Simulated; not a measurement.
# ZnInGaO4, pressure series

The parent structure is ZnInGaO4 (space group R3m, No. 160; a = 3.315 Å, c = 25.754 Å (hexagonal axes)). It is an ordered model of layered InGaZnO4: Ga and Zn fill separate layers, whereas in the real crystal they are mixed on shared sites.

Cell and atoms are relaxed at each pressure.

All numbers come from PBEsol (PAW; 420 eV plane waves; without spin-orbit coupling), earlier PAW set.

Notes on the quantities. enthalpy: H = E + PV relative to the base's energy.

| change | enthalpy | volume per atom | band gap |
|---|---|---|---|
| base | – | 11.67 Å³ | 1.17 eV |
| pressure 0.9 GPa | +0.07 eV/atom | 11.61 Å³ | 1.19 eV |
| pressure 2.1 GPa | +0.15 eV/atom | 11.53 Å³ | 1.22 eV |
| pressure 4.5 GPa | +0.32 eV/atom | 11.39 Å³ | 1.27 eV |
| pressure 9 GPa | +0.64 eV/atom | 11.13 Å³ | 1.36 eV |
| pressure 15 GPa | +1.05 eV/atom | 10.84 Å³ | 1.45 eV |
| pressure 22.5 GPa | +1.55 eV/atom | 10.52 Å³ | 1.58 eV |
| pressure 30 GPa | +2.04 eV/atom | 10.24 Å³ | 1.69 eV |

Load acts through the strain it causes; cell and atoms are relaxed under it. Stability against distortions was not tested. No other phases were tried under pressure.
